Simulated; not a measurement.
Start from Ga2O3 (space group C2/m, No. 12; a = 12.456 Å, b = 3.083 Å, c = 5.877 Å, α = γ = 90.00°, β = 103.70°).

(Cell as relaxed with PBE.)

Levels (PAW, earlier PAW set): PBE (420 eV, spin-orbit coupling left out); r2SCAN (500 eV, spin-orbit coupling left out).

Each level relaxes its own structure.

```csv
base,PBE,r2SCAN
volume per atom,10.96 Å³,10.50 Å³
band gap,2.01 eV,3.03 eV
```

It is then changed as follows: a hydrostatic pressure of 22.5 GPa. At both levels the relaxed structure keeps C2/m but changes beyond plain compression of the starting phase: in PBE, a shrinks from 12.46 to 10.84 Å while c grows from 5.88 to 6.08 Å.

```json
[
 {"quantity": "band gap", "PBE": "2.86 eV", "r2SCAN": "…"},
 {"quantity": "shift of the gap caused by the change", "PBE": "+0.84 eV", "r2SCAN": "…"},
 {"quantity": "smallest direct gap", "PBE": "2.87 eV", "r2SCAN": "…"},
 {"quantity": "volume per atom", "PBE": "9.43 Å³", "r2SCAN": "…"}
]
```

### Question
Given the PBE results, estimate those of r2SCAN.

### Answer

- band gap, r2SCAN: 3.91 eV
- shift of the gap caused by the change, r2SCAN: +0.87 eV
- smallest direct gap, r2SCAN: 3.93 eV
- volume per atom, r2SCAN: 9.13 Å³

PBE's band gap lies 1.05 eV below r2SCAN's; PBE's shift of the gap caused by the change lies 0.03 eV below r2SCAN's; PBE's smallest direct gap lies 1.06 eV below r2SCAN's; PBE's volume per atom lies 0.30 Å³ above r2SCAN's (3.3 %). Neither level is exact; r2SCAN is the comparison here, not a measurement.

Load acts through the strain it causes; cell and atoms are relaxed under it. No phonon test of stability was made. Competing high-pressure phases were not computed.
